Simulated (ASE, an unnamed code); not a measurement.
One thermal frame of GaCo, cell Ga27Co27, held well above this temperature first, at a temperature that wasn't checked against the liquidus, so perhaps supercooled [in the CHGNet run: it was liquid; mean temperature 1609 K (target 1600 K); density 7.30 g/cm³, volume +22 % from the start crystal's], 1600 K, computed in the unnamed code (plane waves, PAW) at several levels on the same positions and k-sampling (one point, (1/4, 1/4, 1/4)); no spin polarisation or spin-orbit coupling.

The frame comes from MD with CHGNet (ASE). The base level is PBE (cutoff 420 eV), whose static pressure on this k-sampling is -0.6 GPa. On the run's last frame a denser k-mesh moved the forces by 0.033 eV/Å rms, the static pressure by -0.03 GPa and the free energy by 0 meV/atom, which is about how far such values are converged. That check is the base level's. Differences between levels on one k-sampling err less than the absolute values. Cutoffs of the other levels: 500 eV for r2SCAN, the files' default (420 eV for most) otherwise. Volume per atom 14.62 Å³.

```csv
level,static pressure less the base's (GPa),rms force change from the base (eV/Å),cost
PBE,0,0,(base)
r2SCAN,(withheld),(withheld),roughly 6 core-minutes
PBEsol,(withheld),(withheld),around 50 core-seconds (rough)
LDA,(withheld),(withheld),very roughly 50 core-seconds
```

Some entries are withheld; supply them.


- r2SCAN, static pressure less the base's (GPa): -5.1
- r2SCAN, rms force change from the base (eV/Å): 0.10
- PBEsol, static pressure less the base's (GPa): -5.9
- PBEsol, rms force change from the base (eV/Å): 0.08
- LDA, static pressure less the base's (GPa): -10.1
- LDA, rms force change from the base (eV/Å): 0.19

The unnamed code is an electronic-structure program.
